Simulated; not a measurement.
A computed series for SnS2: stacking variants

The reference is SnS$_{2}$ in the CdI2 type structure (space group P-3m1, No. 164; layered, stacked along the Cartesian z axis).

```
CELL_PARAMETERS angstrom
      3.62596     0.00000     0.00000
     -1.81298     3.14018     0.00000
      0.00000     0.00000     5.57353
ATOMIC_POSITIONS crystal
  Sn 0.00000 0.00000 0.00000
  S  0.33333 0.66667 0.26441
  S  0.66667 0.33333 0.73559
```

Each stacking is fully relaxed; a/√3 is a third of the long diagonal of a hexagonal layer's cell, and shifts in brackets are in units of the in-plane vectors.

Levels (PAW, earlier PAW set): PBEsol-D3(BJ) (420 eV, spin-orbit coupling left out); r2SCAN (500 eV, without spin-orbit coupling); HSE06 (420 eV, spin-orbit coupling left out); PBEsol+SOC (420 eV, spin-orbit coupling included).

Band gaps by level, all at the geometries relaxed with PBEsol-D3(BJ):

```csv
case,PBEsol-D3(BJ),r2SCAN,HSE06,PBEsol+SOC
base,0.96 eV,1.38 eV,1.90 eV,0.96 eV
"one layer a cell, next layer shifted by a/√3 one way (facing S atoms staggered, layers 5.67 Å apart), start R-3m",0.63 eV,1.02 eV,1.54 eV,0.63 eV
"one layer a cell, next layer shifted by a/√3 the other way (facing S atoms directly atop each other, layers 6.38 Å apart), start R-3m",1.27 eV,1.64 eV,2.19 eV,1.28 eV
```

Single points use the geometry relaxed with PBEsol-D3(BJ). The hybrid gap comes from the SCF mesh plus the semilocal run's edge points and a few special points and is an upper bound. The spin-orbit shifts are approximate. Stability against distortions was not tested.
